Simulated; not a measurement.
Consider a 16-atom cell of (Ga,Ta)N started in the rock salt structure, site fractions Ga 0.250, Ta 0.750, short-range order -0.11 in the first shell of the mixed sites (0 is random, a negative value favours unlike neighbours), space group C2/m at the end (reached from a start without symmetry, P1). Its start:

```
CELL_PARAMETERS angstrom
      0.00068     4.44967     4.47448
      4.46951     0.01451     4.46104
      4.46823     4.43468     0.01530
ATOMIC_POSITIONS crystal
  Ga 0.07511 0.97635 0.97544
  Ta 0.98879 0.99274 0.50052
  Ta 0.98918 0.49972 0.99211
  Ga 0.97223 0.47645 0.47633
  Ta 0.55056 0.01420 0.01314
  Ta 0.51916 0.00069 0.49048
  Ta 0.52026 0.49002 0.00165
  Ta 0.41978 0.51501 0.51486
  N  0.24763 0.24936 0.24803
  N  0.27869 0.21122 0.78753
  N  0.27836 0.78998 0.21057
  N  0.25515 0.74881 0.75014
  N  0.72938 0.26798 0.26921
  N  0.72064 0.28951 0.71204
  N  0.71964 0.71109 0.29029
  N  0.73542 0.76686 0.76765
```

Computed with PBE (plane waves to 420 eV, PAW). Scalar-relativistic, without spin–orbit coupling; the runs are not spin-polarised. Its k-point mesh 5×5×5, Fermi–Dirac width 0.05 eV.

Task: Predict the alloy's volume and bond lengths.

Result: The volume per atom comes out as 11.00 Å³ and the N–Ta bonds is 2.228 Å on average, from 2.130 to 2.333 (36). The Ga–N bonds comes out as 2.176 Å on average, from 2.042 to 2.284 (8) and the check of the structure type comes out as not passed: over a tenth of the atoms count other neighbours than the ideal type within 1.2 times their shortest bond (scaled by covalent radii), so no mixing enthalpy is given.
